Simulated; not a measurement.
Start from PbTiO3 (space group P4mm, No. 99; a = 3.843 Å, c = 4.486 Å).

Level of theory: r2SCAN, scalar-relativistic without spin-orbit coupling, earlier PAW set.

Before the change:

```
Quantity                          Result
-------------  -------------------------
Band gap                         2.16 eV
Hole mass      0.34, 0.60, 1.0 mₑ (at X)
Gap character            indirect, X → Z
```

It is then changed as follows: the cell is scaled by 1.0583 in all directions, atoms relaxed at fixed cell.

Q: What does the calculation give for the band gap after the change?

A: The band gap goes up by 0.20 eV (2.16 eV → 2.36 eV).

Q: Predict the new hole mass.

A: The hole mass (principal values) goes from 0.34, 0.60, 1.0 mₑ (at X) to 0.58, 0.81, 1.3 mₑ (at X).

Q: What does the calculation give for the gap character after the change?

A: The gap character changes from indirect, X → Z to indirect, X → Γ. Before the change the two conduction-band minima are nearly tied, at 2.159 eV (Z) and 2.164 eV (Γ) above the valence-band maximum, so the starting label is a close call.

Spin-orbit coupling, missing from the scalar runs, can matter with Pb. The starting cell is relaxed; the changed cell carries an imposed strain. Effective masses come from finite differences of ±0.01 Å⁻¹. No phonon test of stability was made. The final runs are not spin-polarised.
